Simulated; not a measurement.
Start of a relaxation of tetragonal HfO2 with Al and F, 48 sites, prepared with a machine-learned potential:

```
CELL_PARAMETERS angstrom
      7.20873     7.20873     0.00000
     -7.20873     7.20873     0.00000
      0.00000     0.00000     5.26406
ATOMIC_POSITIONS crystal
  Al 0.25446 0.50446 0.59601
  Hf 0.47264 0.72264 0.48173
  Hf 0.25158 0.98990 0.52311
  Hf 0.49559 0.23366 0.47174
  Hf 0.73990 0.50158 0.52311
  Hf 0.98366 0.74559 0.47174
  Hf 0.73978 0.98978 0.50221
  Hf 0.99420 0.24420 0.47191
  Hf 0.98987 0.50784 0.96589
  Hf 0.23506 0.74290 0.98940
  Hf 0.98835 0.99984 0.01108
  Hf 0.25784 0.23987 0.96589
  Hf 0.49290 0.48506 0.98940
  Hf 0.72974 0.73910 0.01821
  Hf 0.48910 0.97974 0.01821
  Hf 0.74984 0.23835 0.01108
  F  0.14909 0.39909 0.39166
  O  0.34413 0.59413 0.32714
  O  0.10575 0.89859 0.33428
  O  0.36773 0.10092 0.28278
  O  0.64859 0.35575 0.33428
  O  0.85092 0.61773 0.28278
  O  0.61146 0.86145 0.32146
  O  0.86636 0.11636 0.29422
  O  0.16177 0.41177 0.87457
  O  0.36215 0.61215 0.81557
  O  0.14651 0.90783 0.84570
  O  0.39238 0.11347 0.78236
  O  0.65783 0.39651 0.84570
  O  0.86347 0.64238 0.78236
  O  0.64358 0.89358 0.82717
  O  0.89872 0.14872 0.79548
  O  0.08502 0.65629 0.16170
  O  0.36532 0.84982 0.21064
  O  0.10798 0.15552 0.15784
  O  0.40629 0.33502 0.16170
  O  0.59982 0.61532 0.21064
  O  0.86269 0.86679 0.18685
  O  0.61679 0.11269 0.18685
  O  0.90552 0.35798 0.15784
  O  0.12473 0.64110 0.67098
  O  0.38195 0.86173 0.70897
  O  0.15465 0.15772 0.64821
  O  0.39110 0.37473 0.67098
  O  0.61173 0.63195 0.70897
  O  0.89487 0.89885 0.68071
  O  0.64885 0.14487 0.68071
  O  0.90772 0.40465 0.64821
```

Computed with PBE (plane waves to 420 eV, PAW). Scalar-relativistic, without spin–orbit coupling. Its k-point mesh 2×2×4, Fermi–Dirac width 0.01 eV.

Held fixed: nothing of the cell; free forces relaxed under 0.03 eV/Å.

### Question
What does it relax into, and how much energy is released?

### Answer
The energy falls by 0.088 eV, and the end has space group Cm, which the start had and the run cannot lower.

```
CELL_PARAMETERS angstrom
      7.17225     7.21757     0.02075
     -7.17225     7.21757     0.02075
      0.00000     0.01515     5.30381
ATOMIC_POSITIONS crystal
  Al 0.25390 0.50390 0.58795
  Hf 0.47199 0.72199 0.48203
  Hf 0.25068 0.98976 0.52313
  Hf 0.49573 0.23259 0.47261
  Hf 0.73976 0.50068 0.52313
  Hf 0.98259 0.74573 0.47261
  Hf 0.73983 0.98983 0.50632
  Hf 0.99482 0.24482 0.47049
  Hf 0.99111 0.50776 0.96489
  Hf 0.23659 0.74188 0.99229
  Hf 0.98920 0.99997 0.01143
  Hf 0.25776 0.24111 0.96489
  Hf 0.49188 0.48659 0.99229
  Hf 0.73052 0.73982 0.01900
  Hf 0.48982 0.98052 0.01900
  Hf 0.74997 0.23920 0.01143
  F  0.14958 0.39958 0.38272
  O  0.34317 0.59317 0.31855
  O  0.10569 0.89798 0.33493
  O  0.36938 0.10009 0.28542
  O  0.64798 0.35569 0.33493
  O  0.85009 0.61938 0.28542
  O  0.61118 0.86118 0.32545
  O  0.86682 0.11682 0.29867
  O  0.16273 0.41273 0.86703
  O  0.36354 0.61354 0.80665
  O  0.14680 0.90680 0.84609
  O  0.39178 0.11433 0.78397
  O  0.65680 0.39680 0.84609
  O  0.86433 0.64178 0.78397
  O  0.64293 0.89293 0.82992
  O  0.89745 0.14745 0.79768
  O  0.08508 0.65550 0.15975
  O  0.36597 0.84877 0.20965
  O  0.10876 0.15573 0.15816
  O  0.40550 0.33508 0.15975
  O  0.59877 0.61597 0.20965
  O  0.86162 0.86868 0.19155
  O  0.61868 0.11162 0.19155
  O  0.90573 0.35876 0.15816
  O  0.12572 0.64062 0.66577
  O  0.38276 0.86303 0.70906
  O  0.15347 0.15699 0.64924
  O  0.39062 0.37572 0.66577
  O  0.61303 0.63276 0.70906
  O  0.89430 0.89661 0.68633
  O  0.64661 0.14430 0.68633
  O  0.90699 0.40347 0.64924
```
